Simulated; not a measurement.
Model: cubic HfO2(111), 2x2 cell, 3 O-Hf-O trilayers, lowest trilayer fixed; cell 7.2 x 7.2 Å at 60°; two cation sites carry OH and two anion sites H; about 9 Å thick over the host's atoms, 12 atoms held. The numbers are results of PBE-D3(BJ) (plane waves to 420 eV, PAW), not measurements. Sampling: 2x2x1 k points. The slab states were run without spin polarisation. No spin-orbit coupling. A thicker slab, a larger cell or a denser mesh can move such energies by a tenth of an eV or more. All energies are electronic energies at 0 K, without vibrations. Each state was relaxed from one prepared geometry.

One H2O a cell is brought to the surface left by an earlier step (the surface fragment of TMG exchanges a second ligand with a neighbouring O-H group), after CH4 has left. Relaxed result near the molecule:

```csv
atom,x (Å),y (Å),z (Å)
O(0),1.756,0.967,8.224
O(1),6.275,1.093,9.102
O(2),3.062,4.419,8.752
O(3),0.139,4.052,8.518
Hf(6),1.747,2.971,7.883
Hf(7),5.514,2.917,8.118
O(36),3.783,0.122,9.909
H(37),3.879,-0.797,10.220
O(38),4.707,2.936,10.005
H(41),3.663,4.042,9.461
Ga(a0),5.226,1.234,10.633
C(a9),5.769,0.795,12.450
H(a10),6.664,1.370,12.713
H(a11),4.972,1.038,13.162
H(a12),5.999,-0.275,12.528
O(c0),1.996,2.531,10.281
H(c1),1.933,1.557,10.265
H(c2),2.972,2.686,10.416
```

### Question
What is the adsorption energy against the free H2O and the slab before, and how much of it is dispersion?

### Answer
-0.69 eV (negative: bound); the D3 term gives -0.28 eV of it. Bonds to the surface: Hf(6)-O(c0) 2.45 Å.

Here TMG is trimethylgallium. The cubic phase is not the stable one at low temperature (that is monoclinic); the slab is cut from it, its cell and bottom layer are held, and the free layers may rumple.
